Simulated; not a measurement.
**Response to strain in HfO2**

Take HfO$_{2}$ in the fluorite structure (space group Fm-3m, No. 225; a = 5.098 Å) as the base. Axes: x, y, z lie along the cube axes.

Strains are applied to the cell and any free atomic positions relax; under biaxial strain the out-of-plane vector relaxes too; under stress the whole cell relaxes.

All numbers come from PBE, PAW, 420 eV (spin-orbit coupling left out).

Candidates:
(a) biaxial strain +0.34 %, plane normal [001], relaxed out of plane
(b) tensor shear ε_yz = −1.15 %
(c) isotropic strain +4.12 %
(d) uniaxial strain ε_zz = +3.12 %
(e) uniaxial stress, 2 GPa tension along x

Base values:

| Item | Value |
|---|---|
| Band gap | 3.75 eV |

Problem. Order them by band gap, lowest first.

Solution. (c) isotropic strain +4.12 % (3.44 eV), (d) uniaxial strain ε_zz = +3.12 % (3.46 eV), (a) biaxial strain +0.34 %, plane normal [001], relaxed out of plane (3.70 eV), (e) uniaxial stress, 2 GPa tension along x (3.72 eV), (b) tensor shear ε_yz = −1.15 % (3.75 eV)

Spin-orbit coupling, missing from the scalar runs, can matter with Hf. Stability under load was not tested beyond the relaxation. This is not the structure that HfO2 has at room temperature and ambient pressure.
